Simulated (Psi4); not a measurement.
Psi4 1.11, PBE/def2-svp: W(NH)2(NMe2)(SH) (C[N](C)[W](=[NH])(=[NH])[SH]), 16 atoms. The geometry is a generated start, not checked to be a minimum at this level.

```json
{
 "task": "energy",
 "method": "pbe",
 "basis": "def2-svp",
 "memory": "3 GB",
 "maxiter": "100",
 "keys_of_the_molecule_block": "symmetry c1",
 "scf_type": "df (default)",
 "guess": "auto, which took SAD (default)",
 "scf_initial_accelerator": "adiis (default)",
 "e_convergence": "1e-06 (default)",
 "d_convergence": "1e-06 (default)",
 "dft_radial_points": "75 (default)",
 "dft_spherical_points": "302 (default)",
 "effective_core_potentials": "those of the basis set, past Kr",
 "basis_functions": "165",
 "grid_points": "341731"
}
```

```xyz
16

W     -0.5779    -1.0599    -0.4808
N      0.5676    -2.2083    -1.2150
H      1.0596    -2.8273    -1.8600
N     -1.8465    -0.4291    -1.5660
H     -2.4048    -0.2438    -2.3999
N      0.4014     0.4273     0.3395
C     -0.1558     1.7623     0.4925
C      1.8323     0.4434     0.5991
H      0.0263     2.1421     1.5085
H      0.3062     2.4665    -0.2176
H     -1.2372     1.7396     0.3154
H      2.3500     1.1104    -0.1080
H      2.0380     0.8068     1.6163
H      2.2393    -0.5676     0.4991
S     -1.7596    -2.1745     1.3134
H     -2.8389    -1.3879     1.1636
```

Charge 0 and multiplicity 1 are set for this test and not shown to be the ground state.

One run each on 2 threads. Values of diis_max_vecs tried: 3, 6, 10 (default), 20.

**Question.** Predict the course of the SCF iterations along this series.

**Answer.** Fewest SCF iterations, within one of each other: 10 (default) with 13, 20 with 13. The count rises to 18 at 6. The run ends without SCF convergence in 100 iterations at 3.

```csv
diis_max_vecs,SCF iterations,end
3,100,no convergence
6,18,same solution
10 (default),13,same solution
20,13,same solution
```
